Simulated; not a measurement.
The reference is BiOF (space group P4/nmm, No. 129; a = 3.737 Å, c = 6.163 Å).

Perturbation: cell and atoms relaxed at a pressure of 1.5 GPa.

Levels (PAW): PBEsol (420 eV, without spin-orbit coupling); PBEsol+SOC (420 eV, spin-orbit coupling included).

The geometry is relaxed with PBEsol.

- PBEsol pressure = 1.50 GPa
- PBEsol band gap = 3.21 eV
- PBEsol electron mass = 0.87 mₑ along k, 0.41 mₑ across (at Z)

Problem. What does PBEsol+SOC give at this geometry for the pressure, band gap and electron mass?

Solution. The pressure rises by 0.34 GPa to 1.84 GPa; the band gap drops by 0.42 eV, from 3.21 eV to 2.79 eV; the electron mass becomes 0.90 mₑ along k, 0.53 mₑ across (at Z) (PBEsol: 0.87 mₑ along k, 0.41 mₑ across (at Z)).

Single points use the geometry relaxed with PBEsol. Differences between runs with and without spin-orbit coupling are approximate. Spin-orbit coupling, missing from the scalar runs, can matter with Bi. Load acts through the strain it causes; cell and atoms are relaxed under it. Masses are band curvatures over ±0.01 Å⁻¹ around the edge. Along k means along the line from Γ to the band edge. Whether these cells are dynamically stable was not tested.
